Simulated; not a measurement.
VBiO4: pressure series

The reference is VBiO$_{4}$ (bismuth vanadate) in the tetragonal scheelite structure, not the monoclinic form found at ambient conditions (space group I4_1/a, No. 88; a = 5.166 Å, c = 11.779 Å).

Cell and atoms are relaxed at each pressure.

Levels (PAW): PBE (420 eV, spin-orbit coupling left out); r2SCAN (500 eV, without spin-orbit coupling).

The base cell above is that of PBE; each level relaxes its own structures.

| case | volume per atom, PBE | volume per atom, r2SCAN |
|---|---|---|
| pressure −2 GPa | 13.32 Å³ | 12.89 Å³ |
| pressure −1 GPa | 13.21 Å³ | 12.79 Å³ |
| pressure 0.9 GPa | 13.01 Å³ | 12.62 Å³ |
| pressure 2.1 GPa | 12.89 Å³ | 12.52 Å³ |
| pressure 4.5 GPa | 12.66 Å³ | 12.32 Å³ |
| pressure 9 GPa | 12.30 Å³ | 12.00 Å³ |
| pressure 15 GPa | 11.88 Å³ | 11.63 Å³ |
| pressure 22.5 GPa | 11.44 Å³ | 11.22 Å³ |
| pressure 30 GPa | 11.07 Å³ | 10.87 Å³ |

PBE lies above r2SCAN in every row, by 0.19 Å³ to 0.43 Å³. They put the cases in the same order.

Load acts through the strain it causes; cell and atoms are relaxed under it. No phonon test of stability was made. No other phases were tried under pressure. Moments set on V at the start died away for the base, as expected of V⁵⁺ with its empty d shell. The final runs are not spin-polarised.
